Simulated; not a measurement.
Start of a relaxation of GaP0.75As0.25 (wurtzite type, (0001) cell of 16 atoms) strained to GaP (held in plane at the lattice of GaP; the alloy is one fixed pattern in a 16-atom cell, repeated, and so ordered):

```yaml
crystal:
  lattice:
    - [7.76319, 0.00000, 0.00000]
    - [-3.88159, 6.72312, 0.00000]
    - [0.00000, 0.00000, 6.51482]
  atoms:
    - { symbol: Ga, position: [0.16667, 0.33333, 0.00000] }
    - { symbol: Ga, position: [0.16667, 0.83333, 0.00000] }
    - { symbol: Ga, position: [0.66667, 0.33333, 0.00000] }
    - { symbol: Ga, position: [0.66667, 0.83333, 0.00000] }
    - { symbol: As, position: [0.16667, 0.33333, 0.37600] }
    - { symbol: P, position: [0.16667, 0.83333, 0.37600] }
    - { symbol: P, position: [0.66667, 0.33333, 0.37600] }
    - { symbol: P, position: [0.66667, 0.83333, 0.37600] }
    - { symbol: Ga, position: [0.33333, 0.16667, 0.50000] }
    - { symbol: Ga, position: [0.33333, 0.66667, 0.50000] }
    - { symbol: Ga, position: [0.83333, 0.16667, 0.50000] }
    - { symbol: Ga, position: [0.83333, 0.66667, 0.50000] }
    - { symbol: As, position: [0.33333, 0.16667, 0.87600] }
    - { symbol: P, position: [0.33333, 0.66667, 0.87600] }
    - { symbol: P, position: [0.83333, 0.16667, 0.87600] }
    - { symbol: P, position: [0.83333, 0.66667, 0.87600] }
```

Level of theory: PBE (plane waves to 420 eV, PAW). Scalar-relativistic, without spin–orbit coupling. Its k-point mesh 5×5×5, Fermi–Dirac width 0.01 eV.

Held fixed: cell quantities a, b, angles; free forces relaxed under 0.015 eV/Å.

Q: What does it relax into, and how much energy is released?

A: The energy falls by 0.170 eV, and the end has space group Cmc2_1, which the start had and the run cannot lower.

```yaml
crystal:
  lattice:
    - [7.76319, 0.00000, 0.00000]
    - [-3.88159, 6.72312, 0.00000]
    - [0.00000, 0.00000, 6.48621]
  atoms:
    - { symbol: Ga, position: [0.16280, 0.33720, 0.99138] }
    - { symbol: Ga, position: [0.16265, 0.82588, 0.00542] }
    - { symbol: Ga, position: [0.67412, 0.33735, 0.00542] }
    - { symbol: Ga, position: [0.66677, 0.83323, 0.00544] }
    - { symbol: As, position: [0.16541, 0.33459, 0.37168] }
    - { symbol: P, position: [0.16470, 0.83014, 0.37429] }
    - { symbol: P, position: [0.66986, 0.33530, 0.37429] }
    - { symbol: P, position: [0.66701, 0.83299, 0.37608] }
    - { symbol: Ga, position: [0.33720, 0.16280, 0.49138] }
    - { symbol: Ga, position: [0.33735, 0.67412, 0.50542] }
    - { symbol: Ga, position: [0.82588, 0.16265, 0.50542] }
    - { symbol: Ga, position: [0.83323, 0.66677, 0.50544] }
    - { symbol: As, position: [0.33459, 0.16541, 0.87168] }
    - { symbol: P, position: [0.33530, 0.66986, 0.87429] }
    - { symbol: P, position: [0.83014, 0.16470, 0.87429] }
    - { symbol: P, position: [0.83299, 0.66701, 0.87608] }
```
